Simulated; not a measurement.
A computed series for PbTiO3: carrier doping

Consider PbTiO$_{3}$ in the cubic perovskite structure (space group Pm-3m, No. 221; a = 3.966 Å).

Carriers are added at fixed cell with a uniform background; the Fermi–Dirac width is that of 300 K.

Computed with PBE, spin-orbit coupling left out.

Candidates:
(a) holes 2.0×10^21 cm⁻³
(b) holes 1.0×10^22 cm⁻³
(c) holes 5.0×10^21 cm⁻³

For the base:

```
Property                        Value
----------------------------  -------
Gap between the host's bands  1.66 eV
```

### Question
Order them by gap between the host's bands, lowest first.

### Answer
(a) holes 2.0×10^21 cm⁻³ (1.68 eV), (c) holes 5.0×10^21 cm⁻³ (1.72 eV), (b) holes 1.0×10^22 cm⁻³ (1.78 eV)

Charged cell with a jellium background: band edges are those of the host's band count, energies are not comparable with the neutral cell, and many-body gap narrowing is missing. Spin-orbit coupling, missing from the scalar runs, can matter with Pb. Stability against distortions was not tested. The final runs are not spin-polarised. Many cubic perovskites are stable only at high temperature; tilts and polar distortions were not tested. This is not the structure that PbTiO3 has at room temperature and ambient pressure.
